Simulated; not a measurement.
Start of a relaxation of (Ge)1/(GaAs)19 zinc blende (110) superlattice on InP:

```yaml
crystal:
  lattice:
    - [4.21475, 0.00000, 0.00000]
    - [0.00000, 5.95575, 0.00000]
    - [0.00000, 0.00000, 39.62890]
  atoms:
    - { symbol: Ge, position: [0.00000, 0.00000, 0.00000] }
    - { symbol: Ge, position: [0.50000, 0.25000, 0.00000] }
    - { symbol: Ga, position: [0.50000, 0.50000, 0.05007] }
    - { symbol: As, position: [0.00000, 0.75000, 0.05007] }
    - { symbol: Ga, position: [0.00000, 0.00000, 0.10006] }
    - { symbol: As, position: [0.50000, 0.25000, 0.10006] }
    - { symbol: Ga, position: [0.50000, 0.50000, 0.15005] }
    - { symbol: As, position: [0.00000, 0.75000, 0.15005] }
    - { symbol: Ga, position: [0.00000, 0.00000, 0.20005] }
    - { symbol: As, position: [0.50000, 0.25000, 0.20005] }
    - { symbol: Ga, position: [0.50000, 0.50000, 0.25004] }
    - { symbol: As, position: [0.00000, 0.75000, 0.25004] }
    - { symbol: Ga, position: [0.00000, 0.00000, 0.30003] }
    - { symbol: As, position: [0.50000, 0.25000, 0.30003] }
    - { symbol: Ga, position: [0.50000, 0.50000, 0.35002] }
    - { symbol: As, position: [0.00000, 0.75000, 0.35002] }
    - { symbol: Ga, position: [0.00000, 0.00000, 0.40002] }
    - { symbol: As, position: [0.50000, 0.25000, 0.40002] }
    - { symbol: Ga, position: [0.50000, 0.50000, 0.45001] }
    - { symbol: As, position: [0.00000, 0.75000, 0.45001] }
    - { symbol: Ga, position: [0.00000, 0.00000, 0.50000] }
    - { symbol: As, position: [0.50000, 0.25000, 0.50000] }
    - { symbol: Ga, position: [0.50000, 0.50000, 0.54999] }
    - { symbol: As, position: [0.00000, 0.75000, 0.54999] }
    - { symbol: Ga, position: [0.00000, 0.00000, 0.59998] }
    - { symbol: As, position: [0.50000, 0.25000, 0.59998] }
    - { symbol: Ga, position: [0.50000, 0.50000, 0.64998] }
    - { symbol: As, position: [0.00000, 0.75000, 0.64998] }
    - { symbol: Ga, position: [0.00000, 0.00000, 0.69997] }
    - { symbol: As, position: [0.50000, 0.25000, 0.69997] }
    - { symbol: Ga, position: [0.50000, 0.50000, 0.74996] }
    - { symbol: As, position: [0.00000, 0.75000, 0.74996] }
    - { symbol: Ga, position: [0.00000, 0.00000, 0.79995] }
    - { symbol: As, position: [0.50000, 0.25000, 0.79995] }
    - { symbol: Ga, position: [0.50000, 0.50000, 0.84995] }
    - { symbol: As, position: [0.00000, 0.75000, 0.84995] }
    - { symbol: Ga, position: [0.00000, 0.00000, 0.89994] }
    - { symbol: As, position: [0.50000, 0.25000, 0.89994] }
    - { symbol: Ga, position: [0.50000, 0.50000, 0.94993] }
    - { symbol: As, position: [0.00000, 0.75000, 0.94993] }
```

These are PBE (plane waves to 420 eV, PAW) values and carry that method's errors. Scalar-relativistic, without spin–orbit coupling. Its k-point mesh 7×5×1, Fermi–Dirac width 0.01 eV.

Held fixed: cell quantities a, b, angles; free forces relaxed under 0.02 eV/Å.

**Question.** What does it relax into, and how much energy is released?

**Answer.** The energy falls by 0.174 eV, and the end has space group Pmm2, which the start had and the run cannot lower.

```yaml
crystal:
  lattice:
    - [4.21475, 0.00000, 0.00000]
    - [0.00000, 5.95575, 0.00000]
    - [0.00000, 0.00000, 40.05243]
  atoms:
    - { symbol: Ge, position: [0.00000, 0.99798, 0.00000] }
    - { symbol: Ge, position: [0.50000, 0.24020, 0.00000] }
    - { symbol: Ga, position: [0.50000, 0.49430, 0.04968] }
    - { symbol: As, position: [0.00000, 0.74351, 0.05033] }
    - { symbol: Ga, position: [0.00000, 0.00620, 0.10013] }
    - { symbol: As, position: [0.50000, 0.24985, 0.10077] }
    - { symbol: Ga, position: [0.50000, 0.50376, 0.15064] }
    - { symbol: As, position: [0.00000, 0.74818, 0.15001] }
    - { symbol: Ga, position: [0.00000, 0.00369, 0.20010] }
    - { symbol: As, position: [0.50000, 0.24811, 0.20046] }
    - { symbol: Ga, position: [0.50000, 0.50346, 0.25036] }
    - { symbol: As, position: [0.00000, 0.74810, 0.25013] }
    - { symbol: Ga, position: [0.00000, 0.00351, 0.30012] }
    - { symbol: As, position: [0.50000, 0.24803, 0.30026] }
    - { symbol: Ga, position: [0.50000, 0.50346, 0.35019] }
    - { symbol: As, position: [0.00000, 0.74805, 0.35010] }
    - { symbol: Ga, position: [0.00000, 0.00345, 0.40007] }
    - { symbol: As, position: [0.50000, 0.24803, 0.40012] }
    - { symbol: Ga, position: [0.50000, 0.50345, 0.45006] }
    - { symbol: As, position: [0.00000, 0.74803, 0.45004] }
    - { symbol: Ga, position: [0.00000, 0.00344, 0.50000] }
    - { symbol: As, position: [0.50000, 0.24803, 0.50000] }
    - { symbol: Ga, position: [0.50000, 0.50345, 0.54994] }
    - { symbol: As, position: [0.00000, 0.74803, 0.54996] }
    - { symbol: Ga, position: [0.00000, 0.00345, 0.59993] }
    - { symbol: As, position: [0.50000, 0.24803, 0.59988] }
    - { symbol: Ga, position: [0.50000, 0.50346, 0.64981] }
    - { symbol: As, position: [0.00000, 0.74805, 0.64990] }
    - { symbol: Ga, position: [0.00000, 0.00351, 0.69988] }
    - { symbol: As, position: [0.50000, 0.24803, 0.69974] }
    - { symbol: Ga, position: [0.50000, 0.50346, 0.74964] }
    - { symbol: As, position: [0.00000, 0.74810, 0.74987] }
    - { symbol: Ga, position: [0.00000, 0.00369, 0.79990] }
    - { symbol: As, position: [0.50000, 0.24811, 0.79954] }
    - { symbol: Ga, position: [0.50000, 0.50376, 0.84936] }
    - { symbol: As, position: [0.00000, 0.74818, 0.84999] }
    - { symbol: Ga, position: [0.00000, 0.00620, 0.89987] }
    - { symbol: As, position: [0.50000, 0.24985, 0.89923] }
    - { symbol: Ga, position: [0.50000, 0.49430, 0.95032] }
    - { symbol: As, position: [0.00000, 0.74351, 0.94967] }
```
